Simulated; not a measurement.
This concerns the formation energy of HC24 (P1) from the elements. Reaction: 24 C (graphite) + 1/2 H2 (gas) → HC24 (P1). Negative: the products are lower in energy. The value is per atom of the solid.

HC24 (P1), 25 atoms in the cell; this is a structure built by hand that this text hasn't matched to a measured one, k-point mesh 7×5×5 on the run's own vectors. The cell has an odd number of electrons, but no starting magnetic moments were set, so a magnetic state that lies lower may have been missed.
```
CELL_PARAMETERS angstrom
      4.93988    -0.00068     0.00103
     -1.23586     6.41740    -0.01189
      0.00140    -0.01221     6.83041
ATOMIC_POSITIONS crystal
  C  0.89474 0.05139 0.03985
  C  0.66795 0.16481 0.99664
  C  0.11410 0.94448 0.50899
  C  0.16971 0.16686 0.50860
  C  0.39525 0.05307 0.99565
  C  0.17832 0.16502 0.99624
  C  0.61381 0.94446 0.50881
  C  0.66935 0.16689 0.50857
  C  0.22947 0.38356 0.99019
  C  0.00586 0.49476 0.99286
  C  0.44734 0.27802 0.50685
  C  0.50284 0.50014 0.50584
  C  0.72665 0.38414 0.99062
  C  0.50574 0.49517 0.98647
  C  0.94734 0.27804 0.50769
  C  0.00288 0.50022 0.50638
  C  0.56178 0.71759 0.99355
  C  0.33941 0.82830 0.99919
  C  0.78059 0.61112 0.50628
  C  0.83610 0.83329 0.50866
  C  0.06104 0.71609 0.99648
  C  0.83762 0.82326 0.99984
  C  0.28067 0.61123 0.50613
  C  0.33618 0.83329 0.50791
  H  0.89527 0.05479 0.20444
```

C (graphite, P6₃/mmc), 4 atoms in the cell, k-point mesh 18×18×6 on the run's own vectors. Conventional cell: a = b = 2.4650 Å, c = 6.7411 Å, α = β = 90.00°, γ = 120.00°.

An isolated H2 molecule (singlet) in a box of 11 × 11 × 13 Å.

Plane-wave PAW calculations with the program, its PAW set soft_1, cutoff 420 eV, 500 eV for r2SCAN. The structures are at rest with PBE+D3(BJ); other levels are single points on them. Neutral cells; Fermi-Dirac smearing of at most 0.05 eV in the solids, energies taken to zero width. The lattices are those relaxed with PBE+D3(BJ), so at other levels the solids can be strained, which adds to the spread. Larger cells are relaxed from a start prepared with the learned potential CHGNet, on a coarser mesh till forces fall under 0.03 eV/Å, which some starts already meet. A dispersion term (D3(BJ), or D4 for r2SCAN) was computed beside these levels and is taken off wherever the name lacks it. Space groups of crystals are read within 0.01 Å. Static lattices, no vibrational contributions. The structures are the rest points that the relaxations reached, not proven lowest.

Q: Estimate the value that r2SCAN+D4 returns for this input.

A: 0.07 eV/atom, for 24 C (graphite) + 1/2 H2 (gas) → HC24 (P1).

Q: How does the value move with the functional?

A: 
```json
[
 {"Level": "PBE", "value (eV/atom)": "0.06", "less r2SCAN+D4": "-0.01"},
 {"Level": "PBE+D3(BJ)", "value (eV/atom)": "0.06", "less r2SCAN+D4": "-0.01"}
]
```

The levels shown span only 0.01 eV/atom, too little to tell them apart.
